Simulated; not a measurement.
The reference is LiNbO₃ in its paraelectric high-temperature phase (space group R-3c, No. 167; a = 5.185 Å, c = 13.689 Å (hexagonal axes)), held here by symmetry; the ground state is the polar, ferroelectric R3c phase.

Method: plane-wave PAW DFT at the r2SCAN level (unnamed code 500 eV), no SOC.

One change was made to it. Results:

| quantity | base | after |
|---|---|---|
| shortest interatomic distance | 1.962 Å | 1.934 Å |
| valley order (the lowest conduction-band minima on the path, energy above the VBM, named in the base's zone) | F (1/2, 0, 1/2) 2.97 eV; Γ 3.02 eV | F (1/2, 0, 1/2) 3.04 eV; Γ 3.10 eV |

**Question.** Which of these changes matches the shifts?
A. pressure 0.7 GPa
B. pressure 3 GPa
C. pressure −1 GPa
D. pressure 1.5 GPa
E. pressure 7.5 GPa

**Answer.** B, pressure 3 GPa. For comparison, the valley order in the other runs: pressure 0.7 GPa gives F (1/2, 0, 1/2) 2.99 eV; Γ 3.04 eV; pressure −1 GPa gives F (1/2, 0, 1/2) 2.95 eV; Γ 3.00 eV; pressure 7.5 GPa gives F (1/2, 0, 1/2) 3.11 eV; Γ 3.18 eV; pressure 1.5 GPa gives F (1/2, 0, 1/2) 3.01 eV; Γ 3.06 eV.

The levels and masses belong to the bands next to the band gap. Load acts through the strain it causes; cell and atoms are relaxed under it. No phonon test of stability was made. Competing high-pressure phases were not computed.
